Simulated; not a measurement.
Unnamed-code run on BeO (P6_3mc, 12 atoms in the cell): self-consistent single point.

Method: PBE, PAW files (plane waves; the unnamed code).

```xyz
12
Lattice="2.7541 0.0000 0.0000 -1.3771 2.3851 0.0000 0.0000 0.0000 13.5144" Properties=species:S:1:pos:R:3 pbc="T T T"
Be     0.0000     0.0000     0.0000
Be     0.0000     0.0000     6.7572
Be     1.3771     0.7950    11.2609
Be     0.0000     1.5901     4.5037
Be     1.3771     0.7950     2.2501
Be     0.0000     1.5901     9.0073
O      0.0000     0.0000    11.8197
O      0.0000     0.0000     5.0625
O      1.3771     0.7950     9.5662
O      0.0000     1.5901     2.8090
O      1.3771     0.7950     0.5608
O      0.0000     1.5901     7.3180
```

Reference input (self-consistent single point, DFT, PBE, plane waves, PAW files): basis.ecutwfc = 420 eV; kpoints.mp_grid.grid = 11 11 2; hamiltonian.xc = pbe; hamiltonian.pseudopotentials = {kind: paw} (the program's default PAW files); scf.occupations.method = gaussian; scf.occupations.width = 0.272 eV. This run's input differs from it in these lines:

Unnamed-code input:
```diff
@@ -19,3 +19,3 @@
 basis:
-  ecutwfc: 420.0
+  ecutwfc: 210.0
 kpoints:
```

Output (repeated stretches shortened):

```
SCF iter   1: F=—  HF=-3954.931598 eV  |F-HF|=—  |Δ(HF+E_count)|=         —  Δρ=1.06e-1  dr2=4.85e0  ethr=3.10e-3  ⟨swp⟩=8.1  Hψ=5963  notcnv=0
all-band conjugate gradients solve this SCF's bands
preconditioner: auto → none
SCF iter   2: F=—  HF=-3954.109614 eV  |F-HF|=—  |Δ(HF+E_count)|=   8.22e-1  Δρ=5.26e-2  dr2=1.11e0  ethr=3.10e-3  ⟨swp⟩=1.0  Hψ=1408  notcnv=0  defer=2
   [... lines left out ...]
SCF iter   4: F=—  HF=-3953.904852 eV  |F-HF|=—  |Δ(HF+E_count)|=   7.37e-5  Δρ=3.21e-4  dr2=4.34e-5  ethr=4.42e-6  ⟨swp⟩=2.1  Hψ=1618  notcnv=0  defer=2
SCF iter   5: F=—  HF=-3953.905955 eV  |F-HF|=—  |Δ(HF+E_count)|=   1.10e-3  Δρ=8.51e-5  dr2=2.97e-6  ethr=9.03e-8  ⟨swp⟩=2.0  Hψ=1706  notcnv=0  defer=2
SCF iter   6: F=—  HF=-3953.905959 eV  |F-HF|=—  |Δ(HF+E_count)|=   4.66e-6  Δρ=2.02e-5  dr2=5.81e-7  ethr=6.20e-9  ⟨swp⟩=2.0  Hψ=1624  notcnv=0  defer=2
SCF iter   7: F=-3953.905959 eV  HF=-3953.905959 eV  |F-HF|=1.61e-8  |Δ(HF+E_count)|=   1.08e-7  Δρ=5.52e-6  dr2=2.79e-8  ethr=2.08e-10  ⟨swp⟩=11.3  Hψ=5896  notcnv=0
SCF 1 converged in 7 iterations: F = -3953.905959 eV  dr2 = 2.79e-8
Free energy (F): -3953.905959 eV
Internal energy: -3953.905959 eV  (E = F + TS)
E sigma→0 (E₀):  -3953.905959 eV
Fermi energy:    8.322984 eV
--- Forces (eV/Å), atoms counted from 1 ---
  atom   1  Be     0.00000000     0.00000000    -0.08823680
  atom   2  Be    -0.00000000    -0.00000000    -0.08823680
  atom   3  Be     0.00000000    -0.00000000     0.01002559
  atom   4  Be    -0.00000000     0.00000000     0.01002559
  atom   5  Be     0.00000000     0.00000000     0.01238414
  atom   6  Be    -0.00000000    -0.00000000     0.01238414
  atom   7  O     -0.00000000    -0.00000000     0.01851373
  atom   8  O      0.00000000     0.00000000     0.01851373
  atom   9  O     -0.00000000     0.00000000     0.04234353
   [... lines left out ...]
  atom  12  O     -0.00000000    -0.00000000     0.00480078
--- Stress (GPa, compression-positive) ---
        3.747381       0.000000       0.000000
        0.000000       3.747381       0.000000
        0.000000       0.000000       2.902052
  P = ⅓ Tr σ = 3.4656 GPa (34.656 kbar)
  The stress holds the Pulay correction. Without it, at fixed plane waves, as pw.x and ABINIT print it: P = -172.8861 GPa
```

The run converged in 7 iterations. Against the reference run the free energy rises by 2.09 eV/atom, the pressure goes from -10.34 to 3.47 GPa, the largest force goes from 0.069 to 0.088 eV/Å and the gap on the mesh goes from 6.868 to 6.550 eV.

The starting cell was generated: these elements placed on a structure prototype, without a prior relaxation; it need not be a known phase or ordering of this composition. Its lattice was rescaled by a random factor within 2.5 % of one. The unnamed code's pressure includes its estimate of the finite-basis (Pulay) stress. Without the estimate this run gives -172.89 GPa. The cutoff lies below the one recommended for these files.
